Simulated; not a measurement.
**Element substitutions in Ta2N**

Base system: Ta$_{2}$N in the anti-CdI2 type structure (space group P-3m1, No. 164), a generated, ordered model cell; the nitrogen arrangement in real Ta$_{2}$N can differ.

```yaml
crystal:
  lattice:
    - [3.05057, 0.00000, 0.00000]
    - [-1.52528, 2.64187, 0.00000]
    - [0.00000, 0.00000, 4.79877]
  atoms:
    - { symbol: N, position: [0.00000, 0.00000, 0.00000] }
    - { symbol: Ta, position: [0.33333, 0.66667, 0.25528] }
    - { symbol: Ta, position: [0.66667, 0.33333, 0.74472] }
```

Each row replaces one element on all its sites; cell and atoms are relaxed.

The values are results of plane-wave PAW DFT at the PBEsol-D3(BJ) level (unnamed code 420 eV), no spin-orbit coupling, not measurements.

```json
[
 {"variant": "base", "volume per atom": "12.89 Å³", "c/a ratio": "1.573"},
 {"variant": "N → Sb", "volume per atom": "19.22 Å³", "c/a ratio": "1.915"},
 {"variant": "N → F", "volume per atom": "15.83 Å³", "c/a ratio": "1.792"},
 {"variant": "Ta → Fe", "volume per atom": "8.97 Å³", "c/a ratio": "1.494"},
 {"variant": "N → Br", "volume per atom": "18.97 Å³", "c/a ratio": "1.964"}
]
```

The magnetic state is the one reached from the starting moments; the real material's order can differ, and small cells can't hold many antiferromagnetic ones. Whether these cells are dynamically stable was not tested. As relaxed here, Ta2Sb, Ta2F and Ta2Br are hypothetical phases, not in the database extracts checked. For Fe2N in this form, whether it has been made was not checked. No Hubbard U is applied. Spin-polarised in the final run: Fe2N, which is ferromagnetic here; the other runs are not. An odd electron count without spin: Ta2Sb, Ta2N, Ta2F and Ta2Br. Ta2Sb and Ta2Br changed shape or symmetry markedly on relaxing and may have left the parent's structure type. Ta2F and Ta2Br have a high density of states at the Fermi level and may be magnetic at this level.
